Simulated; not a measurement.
A periodic model of molten Si₄₅N₆₀: The frame is taken from the liquid, at a set temperature of 3300 K (mean kinetic temperature of the stretch 3311 K), run with the CHGNet potential and a short-range wall. N atoms were pushed apart under 1.9 Å during the dynamics, to hinder bonds among them. The volume is set by the preparation, not predicted. It is a model cell: composition and starting density were chosen by hand, and all elements were melted together. Levels lie close to the Fermi energy in this frame, and no moments were tried. The stretch lasted under a few ps.

```
CELL_PARAMETERS angstrom
     10.69537     0.00000     0.00000
      0.00000    10.69537     0.00000
      0.00000     0.00000    10.69537
ATOMIC_POSITIONS crystal
  Si 0.41808 0.67973 0.66707
  Si 0.71766 0.97963 0.08944
  Si 0.30198 0.64920 0.44725
  Si 0.93177 0.08081 0.00144
  Si 0.56472 0.08604 0.34797
  Si 0.27848 0.30196 0.99283
  Si 0.23618 0.70663 0.85573
  Si 0.09341 0.61372 0.65616
  Si 0.49924 0.75164 0.29068
  Si 0.50189 0.47153 0.39669
  Si 0.85089 0.49956 0.14437
  Si 0.05493 0.31348 0.01299
  Si 0.19902 0.17218 0.55903
  Si 0.89896 0.36728 0.61331
  Si 0.56306 0.45951 0.63203
  Si 0.21930 0.40990 0.29596
  Si 0.49473 0.61618 0.86830
  Si 0.78145 0.32026 0.36466
  Si 0.93796 0.80967 0.13586
  Si 0.23529 0.11575 0.26071
  Si 0.75106 0.69937 0.93758
  Si 0.96505 0.22620 0.26521
  Si 0.63706 0.43377 0.04056
  Si 0.45237 0.99263 0.98160
  Si 0.07788 0.83721 0.58876
  Si 0.02965 0.84176 0.91900
  Si 0.07715 0.58547 0.94978
  Si 0.04188 0.96817 0.39551
  Si 0.38402 0.59514 0.16675
  Si 0.71853 0.73954 0.21500
  Si 0.54741 0.86161 0.76918
  Si 0.45238 0.90119 0.49703
  Si 0.19529 0.83012 0.08168
  Si 0.71238 0.08675 0.79763
  Si 0.00962 0.20615 0.80611
  Si 0.79971 0.99747 0.32751
  Si 0.82513 0.59757 0.63326
  Si 0.81971 0.46949 0.85250
  Si 0.53551 0.33861 0.24243
  Si 0.46607 0.22948 0.59530
  Si 0.84586 0.75404 0.39237
  Si 0.86374 0.17292 0.55480
  Si 0.64680 0.23857 0.94166
  Si 0.40127 0.14940 0.81655
  Si 0.84570 0.94986 0.71761
  N  0.04154 0.21411 0.63827
  N  0.14556 0.22030 0.34430
  N  0.14772 0.24290 0.89315
  N  0.55005 0.30322 0.05949
  N  0.19940 0.86193 0.91023
  N  0.49750 0.54730 0.04334
  N  0.97020 0.83788 0.31512
  N  0.99616 0.93935 0.02837
  N  0.91475 0.38300 0.24050
  N  0.36747 0.75887 0.20403
  N  0.38266 0.77873 0.44411
  N  0.57185 0.18108 0.75015
  N  0.94875 0.94286 0.56475
  N  0.19851 0.33220 0.46073
  N  0.25827 0.56019 0.31433
  N  0.72441 0.15656 0.37961
  N  0.73916 0.08638 0.96642
  N  0.67278 0.40283 0.28201
  N  0.73917 0.47196 0.64355
  N  0.49452 0.06348 0.51195
  N  0.86987 0.66170 0.22326
  N  0.54963 0.35578 0.50954
  N  0.70070 0.92133 0.79413
  N  0.41323 0.55673 0.50699
  N  0.44835 0.00238 0.81165
  N  0.84662 0.62289 0.81560
  N  0.97938 0.50945 0.60107
  N  0.57800 0.00809 0.16431
  N  0.19745 0.97625 0.17607
  N  0.98478 0.71312 0.01575
  N  0.77968 0.07108 0.65702
  N  0.85446 0.01523 0.16851
  N  0.61359 0.74622 0.87001
  N  0.87482 0.31272 0.78564
  N  0.23723 0.38873 0.13011
  N  0.38603 0.16739 0.98268
  N  0.93985 0.10516 0.39089
  N  0.23398 0.00588 0.43968
  N  0.45580 0.22029 0.32164
  N  0.49514 0.81818 0.61841
  N  0.12943 0.70762 0.49906
  N  0.04244 0.77619 0.74914
  N  0.46603 0.51891 0.74680
  N  0.30949 0.22205 0.69704
  N  0.88545 0.31660 0.47657
  N  0.75153 0.80382 0.05928
  N  0.59435 0.64081 0.32152
  N  0.68973 0.38850 0.90911
  N  0.76027 0.54334 0.03419
  N  0.00170 0.22458 0.11532
  N  0.98729 0.06428 0.86196
  N  0.40713 0.43710 0.28401
  N  0.97491 0.46883 0.01874
  N  0.20154 0.01914 0.58817
  N  0.82835 0.68177 0.51624
  N  0.19786 0.66439 0.04206
  N  0.39359 0.71864 0.84547
  N  0.11987 0.55088 0.80235
  N  0.26050 0.66286 0.69696
  N  0.74080 0.85896 0.35375
```

These are PBE, scalar-relativistic without spin-orbit coupling (plane waves to 420 eV, PAW) values and carry that method's errors. Sampling: the zone centre alone; Fermi-Dirac width 0.1 eV; no spin polarisation. One k-point is coarse where levels lie close to the Fermi energy, as here: forces can move by some tenths of an eV/Å on a denser mesh.

What static pressure (without the ions' kinetic part) does the frame have on this sampling and cutoff?

-0.49 GPa

Give the DFT forces beside those of the CHGNet potential, and the mean absolute difference of the components.


```json
[
 {"atom": "Si1", "Fx": "-2.47", "Fy": "-1.92", "Fz": "-0.93", "Fx CHGNet": "-1.79", "Fy CHGNet": "-2.47", "Fz CHGNet": "-0.21"},
 {"atom": "Si2", "Fx": "-1.48", "Fy": "-0.97", "Fz": "1.38", "Fx CHGNet": "-0.48", "Fy CHGNet": "-0.21", "Fz CHGNet": "0.89"},
 {"atom": "Si3", "Fx": "-5.11", "Fy": "0.12", "Fz": "-1.72", "Fx CHGNet": "-4.37", "Fy CHGNet": "-0.60", "Fz CHGNet": "-0.77"},
 {"atom": "Si4", "Fx": "-0.50", "Fy": "-0.11", "Fz": "5.95", "Fx CHGNet": "-1.27", "Fy CHGNet": "0.64", "Fz CHGNet": "5.29"},
 {"atom": "Si5", "Fx": "-2.18", "Fy": "2.85", "Fz": "-0.56", "Fx CHGNet": "-1.21", "Fy CHGNet": "2.81", "Fz CHGNet": "-0.82"},
 {"atom": "Si6", "Fx": "1.32", "Fy": "-1.23", "Fz": "1.20", "Fx CHGNet": "0.17", "Fy CHGNet": "-1.46", "Fz CHGNet": "1.00"},
 {"atom": "Si7", "Fx": "0.42", "Fy": "1.23", "Fz": "-0.73", "Fx CHGNet": "-0.37", "Fy CHGNet": "0.35", "Fz CHGNet": "-0.41"},
 {"atom": "Si8", "Fx": "1.17", "Fy": "0.32", "Fz": "0.09", "Fx CHGNet": "0.41", "Fy CHGNet": "1.01", "Fz CHGNet": "-0.65"},
 {"atom": "Si9", "Fx": "-3.71", "Fy": "4.75", "Fz": "1.18", "Fx CHGNet": "-3.92", "Fy CHGNet": "3.05", "Fz CHGNet": "0.51"},
 {"atom": "Si10", "Fx": "1.15", "Fy": "4.08", "Fz": "4.17", "Fx CHGNet": "1.86", "Fy CHGNet": "2.51", "Fz CHGNet": "2.48"},
 {"atom": "Si11", "Fx": "6.04", "Fy": "0.72", "Fz": "3.28", "Fx CHGNet": "5.20", "Fy CHGNet": "-0.11", "Fz CHGNet": "3.34"},
 {"atom": "Si12", "Fx": "1.36", "Fy": "5.77", "Fz": "-0.88", "Fx CHGNet": "2.55", "Fy CHGNet": "5.00", "Fz CHGNet": "-1.92"},
 {"atom": "Si13", "Fx": "-1.49", "Fy": "3.40", "Fz": "2.24", "Fx CHGNet": "-1.83", "Fy CHGNet": "4.48", "Fz CHGNet": "1.86"},
 {"atom": "Si14", "Fx": "3.69", "Fy": "6.18", "Fz": "7.37", "Fx CHGNet": "2.23", "Fy CHGNet": "4.10", "Fz CHGNet": "6.54"},
 {"atom": "Si15", "Fx": "2.36", "Fy": "1.21", "Fz": "1.11", "Fx CHGNet": "1.67", "Fy CHGNet": "0.58", "Fz CHGNet": "0.31"},
 {"atom": "Si16", "Fx": "2.15", "Fy": "-1.53", "Fz": "0.98", "Fx CHGNet": "1.12", "Fy CHGNet": "-1.51", "Fz CHGNet": "0.21"},
 {"atom": "Si17", "Fx": "4.33", "Fy": "-2.32", "Fz": "6.55", "Fx CHGNet": "3.77", "Fy CHGNet": "-1.67", "Fz CHGNet": "4.89"},
 {"atom": "Si18", "Fx": "-2.16", "Fy": "-0.06", "Fz": "-3.65", "Fx CHGNet": "-0.98", "Fy CHGNet": "0.15", "Fz CHGNet": "-3.61"},
 {"atom": "Si19", "Fx": "-0.17", "Fy": "0.68", "Fz": "1.37", "Fx CHGNet": "-0.41", "Fy CHGNet": "0.64", "Fz CHGNet": "1.33"},
 {"atom": "Si20", "Fx": "1.73", "Fy": "-3.91", "Fz": "0.07", "Fx CHGNet": "0.95", "Fy CHGNet": "-2.88", "Fz CHGNet": "-0.41"},
 {"atom": "Si21", "Fx": "0.66", "Fy": "-1.45", "Fz": "-1.35", "Fx CHGNet": "0.42", "Fy CHGNet": "-1.40", "Fz CHGNet": "-0.82"},
 {"atom": "Si22", "Fx": "2.65", "Fy": "1.03", "Fz": "1.39", "Fx CHGNet": "1.61", "Fy CHGNet": "0.59", "Fz CHGNet": "1.76"},
 {"atom": "Si23", "Fx": "-4.94", "Fy": "5.84", "Fz": "2.18", "Fx CHGNet": "-3.58", "Fy CHGNet": "4.35", "Fz CHGNet": "2.54"},
 {"atom": "Si24", "Fx": "-1.49", "Fy": "0.69", "Fz": "1.23", "Fx CHGNet": "-1.12", "Fy CHGNet": "1.45", "Fz CHGNet": "0.71"},
 {"atom": "Si25", "Fx": "-0.14", "Fy": "1.35", "Fz": "2.73", "Fx CHGNet": "-0.72", "Fy CHGNet": "0.85", "Fz CHGNet": "1.60"},
 {"atom": "Si26", "Fx": "2.85", "Fy": "-1.78", "Fz": "-5.94", "Fx CHGNet": "2.78", "Fy CHGNet": "-2.15", "Fz CHGNet": "-4.94"},
 {"atom": "Si27", "Fx": "-2.16", "Fy": "-0.71", "Fz": "3.25", "Fx CHGNet": "-1.70", "Fy CHGNet": "-0.57", "Fz CHGNet": "2.33"},
 {"atom": "Si28", "Fx": "0.48", "Fy": "-0.21", "Fz": "0.19", "Fx CHGNet": "-0.06", "Fy CHGNet": "-0.33", "Fz CHGNet": "1.01"},
 {"atom": "Si29", "Fx": "-2.08", "Fy": "-1.04", "Fz": "-1.50", "Fx CHGNet": "-1.61", "Fy CHGNet": "-0.43", "Fz CHGNet": "0.01"},
 {"atom": "Si30", "Fx": "-1.98", "Fy": "-1.42", "Fz": "0.14", "Fx CHGNet": "-0.28", "Fy CHGNet": "-1.29", "Fz CHGNet": "1.14"},
 {"atom": "Si31", "Fx": "0.27", "Fy": "1.36", "Fz": "1.28", "Fx CHGNet": "0.72", "Fy CHGNet": "1.03", "Fz CHGNet": "0.42"},
 {"atom": "Si32", "Fx": "-0.17", "Fy": "3.88", "Fz": "-0.32", "Fx CHGNet": "-0.06", "Fy CHGNet": "3.40", "Fz CHGNet": "0.51"},
 {"atom": "Si33", "Fx": "3.11", "Fy": "1.55", "Fz": "0.27", "Fx CHGNet": "2.12", "Fy CHGNet": "1.87", "Fz CHGNet": "-0.05"},
 {"atom": "Si34", "Fx": "-4.57", "Fy": "0.43", "Fz": "-1.12", "Fx CHGNet": "-3.25", "Fy CHGNet": "-0.24", "Fz CHGNet": "-0.12"},
 {"atom": "Si35", "Fx": "1.46", "Fy": "2.13", "Fz": "-4.86", "Fx CHGNet": "1.29", "Fy CHGNet": "1.78", "Fz CHGNet": "-3.39"},
 {"atom": "Si36", "Fx": "2.90", "Fy": "5.75", "Fz": "-1.97", "Fx CHGNet": "2.10", "Fy CHGNet": "4.43", "Fz CHGNet": "-1.10"},
 {"atom": "Si37", "Fx": "3.78", "Fy": "-0.46", "Fz": "2.86", "Fx CHGNet": "3.25", "Fy CHGNet": "-0.75", "Fz CHGNet": "2.76"},
 {"atom": "Si38", "Fx": "0.52", "Fy": "-3.13", "Fz": "0.68", "Fx CHGNet": "0.55", "Fy CHGNet": "-2.71", "Fz CHGNet": "0.44"},
 {"atom": "Si39", "Fx": "-2.98", "Fy": "-5.77", "Fz": "-4.44", "Fx CHGNet": "-2.29", "Fy CHGNet": "-3.02", "Fz CHGNet": "-2.09"},
 {"atom": "Si40", "Fx": "0.29", "Fy": "-2.63", "Fz": "-0.57", "Fx CHGNet": "0.55", "Fy CHGNet": "-1.83", "Fz CHGNet": "-0.01"},
 {"atom": "Si41", "Fx": "5.15", "Fy": "-0.79", "Fz": "-1.09", "Fx CHGNet": "3.14", "Fy CHGNet": "-0.58", "Fz CHGNet": "-1.83"},
 {"atom": "Si42", "Fx": "3.23", "Fy": "-5.55", "Fz": "-2.16", "Fx CHGNet": "3.22", "Fy CHGNet": "-3.59", "Fz CHGNet": "-0.59"},
 {"atom": "Si43", "Fx": "-1.88", "Fy": "0.35", "Fz": "0.78", "Fx CHGNet": "-0.85", "Fy CHGNet": "0.02", "Fz CHGNet": "-0.22"},
 {"atom": "Si44", "Fx": "0.28", "Fy": "1.31", "Fz": "-1.14", "Fx CHGNet": "0.52", "Fy CHGNet": "1.85", "Fz CHGNet": "-0.62"},
 {"atom": "Si45", "Fx": "4.74", "Fy": "-5.21", "Fz": "-1.88", "Fx CHGNet": "2.76", "Fy CHGNet": "-3.05", "Fz CHGNet": "-0.47"},
 {"atom": "N46", "Fx": "-2.01", "Fy": "0.21", "Fz": "-0.30", "Fx CHGNet": "-1.88", "Fy CHGNet": "-0.11", "Fz CHGNet": "-0.36"},
 {"atom": "N47", "Fx": "-2.06", "Fy": "3.10", "Fz": "-0.91", "Fx CHGNet": "-0.21", "Fy CHGNet": "3.50", "Fz CHGNet": "0.69"},
 {"atom": "N48", "Fx": "-0.73", "Fy": "2.57", "Fz": "2.50", "Fx CHGNet": "-0.94", "Fy CHGNet": "2.54", "Fz CHGNet": "2.45"},
 {"atom": "N49", "Fx": "1.50", "Fy": "-0.83", "Fz": "3.38", "Fx CHGNet": "0.68", "Fy CHGNet": "-1.12", "Fz CHGNet": "2.87"},
 {"atom": "N50", "Fx": "-1.38", "Fy": "-0.56", "Fz": "1.53", "Fx CHGNet": "-0.92", "Fy CHGNet": "-0.68", "Fz CHGNet": "1.58"},
 {"atom": "N51", "Fx": "-0.01", "Fy": "0.53", "Fz": "-1.10", "Fx CHGNet": "-0.16", "Fy CHGNet": "0.69", "Fz CHGNet": "-0.82"},
 {"atom": "N52", "Fx": "1.56", "Fy": "1.72", "Fz": "-0.49", "Fx CHGNet": "1.43", "Fy CHGNet": "1.24", "Fz CHGNet": "-0.42"},
 {"atom": "N53", "Fx": "-1.61", "Fy": "-1.36", "Fz": "4.02", "Fx CHGNet": "-1.24", "Fy CHGNet": "-1.13", "Fz CHGNet": "3.86"},
 {"atom": "N54", "Fx": "-2.72", "Fy": "-1.19", "Fz": "3.33", "Fx CHGNet": "-2.80", "Fy CHGNet": "-0.62", "Fz CHGNet": "3.03"},
 {"atom": "N55", "Fx": "0.83", "Fy": "-1.38", "Fz": "-2.06", "Fx CHGNet": "0.68", "Fy CHGNet": "-1.52", "Fz CHGNet": "-2.00"},
 {"atom": "N56", "Fx": "-0.25", "Fy": "0.71", "Fz": "-3.51", "Fx CHGNet": "0.52", "Fy CHGNet": "1.71", "Fz CHGNet": "-4.00"},
 {"atom": "N57", "Fx": "-0.21", "Fy": "1.69", "Fz": "1.60", "Fx CHGNet": "-0.73", "Fy CHGNet": "1.26", "Fz CHGNet": "1.52"},
 {"atom": "N58", "Fx": "1.56", "Fy": "-2.32", "Fz": "-0.61", "Fx CHGNet": "1.45", "Fy CHGNet": "-1.82", "Fz CHGNet": "-0.40"},
 {"atom": "N59", "Fx": "0.15", "Fy": "-2.57", "Fz": "-2.42", "Fx CHGNet": "-0.42", "Fy CHGNet": "-3.30", "Fz CHGNet": "-3.35"},
 {"atom": "N60", "Fx": "-2.60", "Fy": "3.64", "Fz": "0.15", "Fx CHGNet": "-0.70", "Fy CHGNet": "2.29", "Fz CHGNet": "-0.50"},
 {"atom": "N61", "Fx": "-1.46", "Fy": "-1.47", "Fz": "-0.03", "Fx CHGNet": "-1.45", "Fy CHGNet": "-1.41", "Fz CHGNet": "-0.27"},
 {"atom": "N62", "Fx": "0.66", "Fy": "3.67", "Fz": "-1.87", "Fx CHGNet": "0.53", "Fy CHGNet": "2.07", "Fz CHGNet": "-0.97"},
 {"atom": "N63", "Fx": "-0.31", "Fy": "0.77", "Fz": "0.73", "Fx CHGNet": "-0.25", "Fy CHGNet": "0.59", "Fz CHGNet": "0.63"},
 {"atom": "N64", "Fx": "-3.54", "Fy": "-2.52", "Fz": "0.57", "Fx CHGNet": "-3.16", "Fy CHGNet": "-2.37", "Fz CHGNet": "0.74"},
 {"atom": "N65", "Fx": "0.54", "Fy": "-0.56", "Fz": "-0.92", "Fx CHGNet": "0.01", "Fy CHGNet": "-0.67", "Fz CHGNet": "-1.58"},
 {"atom": "N66", "Fx": "-2.69", "Fy": "-0.37", "Fz": "1.53", "Fx CHGNet": "-1.81", "Fy CHGNet": "0.01", "Fz CHGNet": "1.23"},
 {"atom": "N67", "Fx": "-0.72", "Fy": "-1.44", "Fz": "2.05", "Fx CHGNet": "-0.88", "Fy CHGNet": "-0.73", "Fz CHGNet": "1.99"},
 {"atom": "N68", "Fx": "1.46", "Fy": "1.49", "Fz": "-0.87", "Fx CHGNet": "1.14", "Fy CHGNet": "1.12", "Fz CHGNet": "-0.97"},
 {"atom": "N69", "Fx": "2.29", "Fy": "-0.69", "Fz": "2.06", "Fx CHGNet": "1.86", "Fy CHGNet": "-0.29", "Fz CHGNet": "2.55"},
 {"atom": "N70", "Fx": "1.24", "Fy": "-5.12", "Fz": "2.02", "Fx CHGNet": "0.66", "Fy CHGNet": "-4.58", "Fz CHGNet": "2.13"},
 {"atom": "N71", "Fx": "-1.99", "Fy": "0.36", "Fz": "-0.71", "Fx CHGNet": "-1.38", "Fy CHGNet": "-0.03", "Fz CHGNet": "-1.01"},
 {"atom": "N72", "Fx": "-1.19", "Fy": "0.39", "Fz": "1.54", "Fx CHGNet": "-1.27", "Fy CHGNet": "0.58", "Fz CHGNet": "1.34"},
 {"atom": "N73", "Fx": "0.02", "Fy": "0.04", "Fz": "1.04", "Fx CHGNet": "-0.03", "Fy CHGNet": "-0.01", "Fz CHGNet": "0.93"},
 {"atom": "N74", "Fx": "0.40", "Fy": "1.05", "Fz": "0.74", "Fx CHGNet": "0.36", "Fy CHGNet": "0.07", "Fz CHGNet": "1.10"},
 {"atom": "N75", "Fx": "-0.69", "Fy": "0.41", "Fz": "-2.92", "Fx CHGNet": "-0.28", "Fy CHGNet": "0.74", "Fz CHGNet": "-2.18"},
 {"atom": "N76", "Fx": "0.16", "Fy": "5.76", "Fz": "-3.17", "Fx CHGNet": "0.40", "Fy CHGNet": "5.46", "Fz CHGNet": "-3.71"},
 {"atom": "N77", "Fx": "-2.64", "Fy": "0.51", "Fz": "1.37", "Fx CHGNet": "-1.90", "Fy CHGNet": "0.20", "Fz CHGNet": "-0.13"},
 {"atom": "N78", "Fx": "-1.34", "Fy": "-3.88", "Fz": "-0.53", "Fx CHGNet": "-2.22", "Fy CHGNet": "-3.47", "Fz CHGNet": "-0.61"},
 {"atom": "N79", "Fx": "1.34", "Fy": "0.75", "Fz": "-0.61", "Fx CHGNet": "1.68", "Fy CHGNet": "1.07", "Fz CHGNet": "-0.99"},
 {"atom": "N80", "Fx": "-1.40", "Fy": "-2.52", "Fz": "-3.05", "Fx CHGNet": "-1.35", "Fy CHGNet": "-2.06", "Fz CHGNet": "-1.85"},
 {"atom": "N81", "Fx": "-1.44", "Fy": "-0.34", "Fz": "-2.38", "Fx CHGNet": "-0.81", "Fy CHGNet": "-0.02", "Fz CHGNet": "-2.19"},
 {"atom": "N82", "Fx": "-0.02", "Fy": "-2.10", "Fz": "-0.58", "Fx CHGNet": "0.09", "Fy CHGNet": "-1.64", "Fz CHGNet": "-0.62"},
 {"atom": "N83", "Fx": "-2.61", "Fy": "-0.07", "Fz": "0.04", "Fx CHGNet": "-2.98", "Fy CHGNet": "0.11", "Fz CHGNet": "3.78"},
 {"atom": "N84", "Fx": "1.75", "Fy": "-3.01", "Fz": "-0.97", "Fx CHGNet": "1.49", "Fy CHGNet": "-2.71", "Fz CHGNet": "-0.89"},
 {"atom": "N85", "Fx": "2.42", "Fy": "-1.56", "Fz": "5.77", "Fx CHGNet": "1.94", "Fy CHGNet": "-0.99", "Fz CHGNet": "5.19"},
 {"atom": "N86", "Fx": "0.36", "Fy": "0.28", "Fz": "1.86", "Fx CHGNet": "0.98", "Fy CHGNet": "-0.42", "Fz CHGNet": "2.31"},
 {"atom": "N87", "Fx": "-0.52", "Fy": "1.14", "Fz": "-1.96", "Fx CHGNet": "-0.13", "Fy CHGNet": "1.03", "Fz CHGNet": "-1.66"},
 {"atom": "N88", "Fx": "2.27", "Fy": "-0.11", "Fz": "-1.73", "Fx CHGNet": "2.16", "Fy CHGNet": "0.04", "Fz CHGNet": "-1.50"},
 {"atom": "N89", "Fx": "3.34", "Fy": "0.11", "Fz": "-1.99", "Fx CHGNet": "3.09", "Fy CHGNet": "-0.62", "Fz CHGNet": "-2.12"},
 {"atom": "N90", "Fx": "-1.45", "Fy": "-1.14", "Fz": "-1.73", "Fx CHGNet": "-1.64", "Fy CHGNet": "-1.32", "Fz CHGNet": "-1.77"},
 {"atom": "N91", "Fx": "0.31", "Fy": "2.90", "Fz": "2.97", "Fx CHGNet": "0.10", "Fy CHGNet": "2.15", "Fz CHGNet": "2.26"},
 {"atom": "N92", "Fx": "2.65", "Fy": "-2.10", "Fz": "-0.37", "Fx CHGNet": "2.32", "Fy CHGNet": "-1.69", "Fz CHGNet": "-0.53"},
 {"atom": "N93", "Fx": "1.52", "Fy": "-2.00", "Fz": "-4.83", "Fx CHGNet": "1.60", "Fy CHGNet": "-2.04", "Fz CHGNet": "-4.64"},
 {"atom": "N94", "Fx": "-3.43", "Fy": "2.94", "Fz": "-1.64", "Fx CHGNet": "-3.38", "Fy CHGNet": "2.43", "Fz CHGNet": "-1.82"},
 {"atom": "N95", "Fx": "-1.85", "Fy": "-7.11", "Fz": "-1.41", "Fx CHGNet": "-1.78", "Fy CHGNet": "-6.43", "Fz CHGNet": "-0.79"},
 {"atom": "N96", "Fx": "-1.47", "Fy": "0.26", "Fz": "-4.31", "Fx CHGNet": "-1.44", "Fy CHGNet": "-0.98", "Fz CHGNet": "-3.98"},
 {"atom": "N97", "Fx": "2.27", "Fy": "-0.72", "Fz": "-4.07", "Fx CHGNet": "0.98", "Fy CHGNet": "-0.08", "Fz CHGNet": "-3.62"},
 {"atom": "N98", "Fx": "1.63", "Fy": "-2.07", "Fz": "-1.33", "Fx CHGNet": "1.31", "Fy CHGNet": "-1.50", "Fz CHGNet": "-1.77"},
 {"atom": "N99", "Fx": "0.37", "Fy": "-3.06", "Fz": "-1.71", "Fx CHGNet": "1.21", "Fy CHGNet": "-3.05", "Fz CHGNet": "-5.16"},
 {"atom": "N100", "Fx": "-1.12", "Fy": "1.58", "Fz": "0.03", "Fx CHGNet": "-0.59", "Fy CHGNet": "1.52", "Fz CHGNet": "-0.17"},
 {"atom": "N101", "Fx": "2.52", "Fy": "-2.36", "Fz": "-0.65", "Fx CHGNet": "1.58", "Fy CHGNet": "-0.83", "Fz CHGNet": "-1.06"},
 {"atom": "N102", "Fx": "-0.79", "Fy": "3.87", "Fz": "-0.14", "Fx CHGNet": "-1.09", "Fy CHGNet": "3.53", "Fz CHGNet": "-0.82"},
 {"atom": "N103", "Fx": "-0.02", "Fy": "-0.33", "Fz": "4.64", "Fx CHGNet": "0.62", "Fy CHGNet": "0.21", "Fz CHGNet": "3.25"},
 {"atom": "N104", "Fx": "-1.49", "Fy": "0.42", "Fz": "-3.20", "Fx CHGNet": "-0.48", "Fy CHGNet": "0.51", "Fz CHGNet": "-2.06"},
 {"atom": "N105", "Fx": "-3.74", "Fy": "-0.74", "Fz": "-1.47", "Fx CHGNet": "-3.38", "Fy CHGNet": "-0.53", "Fz CHGNet": "-0.97"}
]
```
(forces in eV/Å)
Mean absolute difference 0.583 eV/Å against an r.m.s. DFT component of 2.40 eV/Å.
